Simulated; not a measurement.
The reference is NaI in the rock salt structure (space group Fm-3m, No. 225; a = 6.5281 Å). Axes: x, y, z lie along the cube axes.

Level of theory: plane-wave PAW DFT at the PBE level (unnamed code 420 eV), no SOC.

Modification: every lattice vector is stretched by 2.50 %, atoms relaxed at fixed cell.

### Question
Predict the stress tensor and what it implies for the stiffness.

### Answer
Stress of the strained cell less that of the base (GPa, compression positive):
```
  -0.94    0.00    0.00
   0.00   -0.94    0.00
   0.00    0.00   -0.94
```

Then B = −ΔP/(ΔV/V₀) with ΔV/V₀ = 0.0769 gives secant stiffness values (nonlinear terms included at this strain): B ≈ 12 GPa.

As a check, the harmonic strain energy −½ V₀ Δσ:ε is 7.7 meV/atom; the computed energy rise is 8.3 meV/atom.

Whether these cells are dynamically stable was not tested.
